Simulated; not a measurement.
AlP under load (space group I-4m2), r2SCAN with spin-orbit coupling, rigid bands run with an electronic-structure code. Condition of this run: uniaxial stress zz = 2 GPa (compression positive) (the target of the relaxation). Band gap 1.70 eV, N_c = 5.98e18 cm⁻³ and N_v = 1.28e19 cm⁻³ at 300 K, conductivity masses along x (a = (0.00, 2.76, 2.68) Å; b = (2.76, 0.00, 2.68) Å; c = (2.76, 2.76, 0.00) Å) of 0.275 mₑ (electrons) and 0.650 mₑ (holes). Take k_BT = 0.02585 eV.

Question: Find the intrinsic carrier density and the intrinsic Fermi level.

Answer: n_i = √(N_c N_v) exp(−E_g/2k_BT) = 8.75e18 × exp(−32.88) = 4.6e4 cm⁻³. The level lies (k_BT/2) ln(N_v/N_c) = 10 meV from mid-gap (positive towards the conduction band). Each 0.1 eV added to the gap lowers n_i by a factor of 6.9.

Question: What thermal injection velocity √(2k_BT/πm) limits a ballistic channel along the direction named?

Answer: 1.03e7 cm/s for electrons and 6.67e6 cm/s for holes, a ratio of √(m_h/m_e) = 1.54, for dilute carriers.

Question: A film of it is 3 nm thick, with its normal along the direction named. Estimate the confinement energies in an infinite well.

Answer: ħ²π²/(2m t²) = 0.376 eV·nm²/(m/mₑ × t²) gives 152 meV for electrons and 64.3 meV for holes, so the gap would widen to about 1.92 eV. Finite barriers and nonparabolic bands lower this, and with several valleys or bands the heaviest mass along the normal sets the lowest level, not this average.

Rigid bands with the computed gap; masses take one relaxation time for all states.
